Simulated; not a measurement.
**A short convergence ladder for CuPbF6 (P1, 8 atoms in the cell)**

```yaml
crystal:
  lattice:
    - [5.05871, 0.00000, 0.00000]
    - [2.37704, 4.47556, 0.00000]
    - [0.03228, 2.74770, 4.75268]
  atoms:
    - { symbol: Cu, position: [0.00297, 0.99354, 0.01052], spin: 1.0 }
    - { symbol: Pb, position: [0.50000, 0.00000, 0.50000] }
    - { symbol: F, position: [0.09708, 0.13307, 0.24501] }
    - { symbol: F, position: [0.90292, 0.86693, 0.75499] }
    - { symbol: F, position: [0.23819, 0.14846, 0.76589] }
    - { symbol: F, position: [0.76181, 0.85154, 0.23411] }
    - { symbol: F, position: [0.39936, 0.49349, 0.25437] }
    - { symbol: F, position: [0.60064, 0.50651, 0.74563] }
```
(The spins are starting values, not results.)

Base method: PBEsol, default PAW files made with PBE (plane waves).

Base settings: basis.ecutwfc = 420 eV; kpoints.mp_grid.grid = 3 4 3; hamiltonian.xc = pbesol; hamiltonian.pseudopotentials = {kind: paw} (the program's default PAW files); magnetization.spin_polarized = true; scf.occupations.method = fermi_dirac; scf.occupations.width = 0.05 eV.

**The width of Fermi-Dirac smearing**

The mesh stays at the base's, so the ladder's end is converged at best in this setting alone.

Narrow widths need finer meshes than wide ones, so the last steps can hold mesh noise.

Pressure and forces are not tabulated. The pressure settles smoothly, from 11.4 GPa at 1 eV to 2.75 GPa at 0.1 eV and 2.67 GPa at 0.02 eV.

The magnetic state is not the same in all runs (site moments differ, or a search went on to a lower state), so steps between rows are not convergence errors alone.

| scf.occupations.width | free energy less the last step's (meV/atom) | energy extrapolated to zero width less the last step's (meV/atom) | net moment (μB/atom) |
|---|---|---|---|
| 1 eV | -425.18 | -7.07 | 0.000 |
| 0.5 eV | -103.89 | 6.08 | 0.000 |
| 0.2 eV | -12.30 | 1.68 | 0.119 |
| 0.1 eV | -2.35 | 0.67 | 0.125 |
| 0.02 eV | 0.00 | 0.00 | 0.125 |

Widest scf.occupations.width that holds the free energy within 5 meV/atom of the last step, with all finer ones: 0.1 eV; the step before is off by 12 meV/atom.

Widest scf.occupations.width that holds the net moment within 0.02 μB/atom of the last step, with all finer ones: 0.2 eV; the step before is off by 0.12 μB/atom.

State of the energy extrapolated to zero width at the end of the ladder: settling on this mesh, with steps that shrink to 0.67 meV/atom between 0.1 and 0.02 eV.

On the base run: the starting cell comes from a database of computed structures (which also holds hypothetical and non-ambient phases and stackings), without a prior relaxation at this level. Its lattice was rescaled by up to half a per cent. One atom was moved a little off its site on purpose. With one magnetic atom in the cell only a parallel order is possible. The program's pressure includes its estimate of the finite-basis (Pulay) stress.

Keys are those of the program.
